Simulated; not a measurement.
The reference is WSi₂ (space group I4/mmm, No. 139; a = 3.2115 Å, c = 7.8041 Å).

The values are results of r2SCAN/PAW, no spin-orbit coupling, not measurements.

One change was made to it. Results:

```csv
quantity,base,after
c/a ratio,2.430,2.462
density,9.90 g/cm³,12.10 g/cm³
```

Question: Which change produced these results?
A. Si → C
B. Si → Os
C. Si → Ge
D. Si → Co

Answer: C, Si → Ge. For comparison, the c/a ratio in the other runs: Si → Os gives 2.761; Si → C gives 1.974; Si → Co gives 2.629.

The magnetic state is the one reached from the starting moments; the real material's order can differ, and small cells can't hold many antiferromagnetic ones. Whether these cells are dynamically stable was not tested. As relaxed here, Os2W, WC2 and Co2W are hypothetical phases, not in the database extracts checked. Spin-polarised in the final run: Co2W; the other runs are not. WC2 changed shape or symmetry markedly on relaxing and may have left the parent's structure type.
